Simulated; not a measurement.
Consider a 32-atom cell of Zn(O,S) started in the wurtzite structure, site fractions O 0.500, S 0.500, short-range order -0.33 in the first shell of the mixed sites (0 is random, a negative value favours unlike neighbours), space group Pmc2_1 at the end, an ordered arrangement that its symmetry holds. Its start:

```
CELL_PARAMETERS angstrom
      7.13441     0.00000     0.00000
     -3.56720     6.18743     0.00000
      0.00000     0.00000    11.61312
ATOMIC_POSITIONS crystal
  Zn 0.18326 0.36652 0.01562
  Zn 0.18326 0.36652 0.51562
  Zn 0.15001 0.80001 0.98427
  Zn 0.15001 0.80001 0.48427
  Zn 0.68326 0.36652 0.01562
  Zn 0.68326 0.36652 0.51562
  Zn 0.65001 0.80001 0.98427
  Zn 0.65001 0.80001 0.48427
  Zn 0.34999 0.19999 0.23427
  Zn 0.34999 0.19999 0.73427
  Zn 0.31674 0.63348 0.26562
  Zn 0.31674 0.63348 0.76562
  Zn 0.84999 0.19999 0.23427
  Zn 0.84999 0.19999 0.73427
  Zn 0.81674 0.63348 0.26562
  Zn 0.81674 0.63348 0.76562
  O  0.17066 0.34132 0.18938
  O  0.17066 0.34132 0.68938
  S  0.16433 0.82866 0.18674
  S  0.16433 0.82866 0.68674
  O  0.67066 0.34132 0.18938
  O  0.67066 0.34132 0.68938
  S  0.66433 0.82866 0.18674
  S  0.66433 0.82866 0.68674
  S  0.33567 0.17134 0.43674
  S  0.33567 0.17134 0.93674
  O  0.32934 0.65868 0.43938
  O  0.32934 0.65868 0.93938
  S  0.83567 0.17134 0.43674
  S  0.83567 0.17134 0.93674
  O  0.82934 0.65868 0.43938
  O  0.82934 0.65868 0.93938
```

The mixing enthalpy is taken against the end members in the wurtzite type (which need not be the stable form of ZnS), relaxed in the same cell and mesh.

Calculation: PBE (plane waves to 420 eV, PAW). Spin–orbit coupling is left out; PBE gaps are too small against experiment. Its k-point mesh 4×4×2, Fermi–Dirac width 0.01 eV.

```tsv
end member	weight	volume per atom (Å³)	PBE gap (eV)
ZnO	0.500	12.33	0.74
ZnS	0.500	20.18	2.08
```

Question: Predict the alloy's volume, bond lengths, mixing enthalpy and gap.

Answer: 
- volume per atom = 15.86 Å³
- O–Zn bonds = 2.038 Å on average, from 2.008 to 2.063 (32)
- S–Zn bonds = 2.332 Å on average, from 2.314 to 2.352 (32)
- mixing enthalpy per site of the mixed sublattice = 130 meV
- departure of the mean lattice parameter from Vegard's line = under 0.15 %, inside the noise of the relaxations
- PBE gap over the mesh and listed points off it = 0.96 eV
- gap bowing from this cell (PBE) = 1.8 eV
